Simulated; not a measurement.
Convergence test for a (110) slab of NbN (cut from a parent of space group no. 225; 16 atoms in the cell)

```
CELL_PARAMETERS angstrom
      4.45247     0.00000     0.00000
      0.00000     6.29674     0.00000
      0.00000     0.00000    16.72260
ATOMIC_POSITIONS crystal
  Nb 0.99570 0.05309 0.35799
  Nb 0.49317 0.30250 0.45163
  Nb 0.50299 0.80037 0.45358
  Nb 0.00816 0.54943 0.35901
  Nb 0.98440 0.55739 0.54357
  Nb 0.50353 0.80843 0.64180
  Nb 0.49593 0.29548 0.64170
  Nb 0.99730 0.05179 0.54761
  N  0.99875 0.80479 0.45156
  N  0.50745 0.55254 0.35984
  N  0.50081 0.05319 0.36069
  N  0.00252 0.30029 0.45338
  N  0.99873 0.30876 0.64270
  N  0.49967 0.05824 0.54645
  N  0.50817 0.55441 0.54924
  N  0.00269 0.80645 0.63924
```

Method: PBE, PAW files (plane waves).

The starting cell comes from a database of computed structures (which also holds hypothetical and non-ambient phases and stackings), without a prior relaxation at this level. The slab is cut from that crystal, and its faces are unrelaxed. Its atoms were displaced at random. Spin polarisation is off. In the base run, forces exceed 1 eV/Å. Without a gap this mesh is coarse (it stands for a supercell whose shortest in-plane vector is 19 Å).

Held fixed: kpoints.mp_grid.grid = 5 3 1; hamiltonian.xc = pbe; hamiltonian.pseudopotentials = {kind: paw} (the program's default PAW files); scf.occupations.method = methfessel_paxton; scf.occupations.width = 0.2 eV.

ΔF is the free energy per atom less that of the last row (840 eV).

```json
[
 {"basis.ecutwfc": "170 eV", "ΔF (meV/atom)": "4996.7", "largest force (eV/Å)": "3.348", "plane waves": "2379"},
 {"basis.ecutwfc": "210 eV", "ΔF (meV/atom)": "1646.7", "largest force (eV/Å)": "3.829", "plane waves": "3275"},
 {"basis.ecutwfc": "250 eV", "ΔF (meV/atom)": "557.4", "largest force (eV/Å)": "3.374", "plane waves": "4181"},
 {"basis.ecutwfc": "295 eV", "ΔF (meV/atom)": "137.4", "largest force (eV/Å)": "3.192", "plane waves": "5391"},
 {"basis.ecutwfc": "335 eV", "ΔF (meV/atom)": "35.0", "largest force (eV/Å)": "3.230", "plane waves": "6555"},
 {"basis.ecutwfc": "380 eV", "ΔF (meV/atom)": "7.3", "largest force (eV/Å)": "3.243", "plane waves": "7875"},
 {"basis.ecutwfc": "420 eV", "ΔF (meV/atom)": "1.68", "largest force (eV/Å)": "3.244", "plane waves": "9185"},
 {"basis.ecutwfc": "485 eV", "ΔF (meV/atom)": "0.46", "largest force (eV/Å)": "3.244", "plane waves": "11289"},
 {"basis.ecutwfc": "545 eV", "ΔF (meV/atom)": "0.34", "largest force (eV/Å)": "3.244", "plane waves": "13549"},
 {"basis.ecutwfc": "630 eV", "ΔF (meV/atom)": "0.15", "largest force (eV/Å)": "3.244", "plane waves": "16827"},
 {"basis.ecutwfc": "735 eV", "ΔF (meV/atom)": "0.09", "largest force (eV/Å)": "3.244", "plane waves": "21141"},
 {"basis.ecutwfc": "840 eV", "ΔF (meV/atom)": "0.00", "largest force (eV/Å)": "3.244", "plane waves": "25991"}
]
```

Energy within 2 meV/atom of the last row: from basis.ecutwfc = 420 eV on; the one before it is off by 7.3 meV/atom.

Largest force within 0.01 eV/Å of the last row: from basis.ecutwfc = 380 eV on; the one before it is off by 0.014 eV/Å. The value it settles on is 3.244 eV/Å at this level of theory and with the other settings as held.

Keys are those of the program.
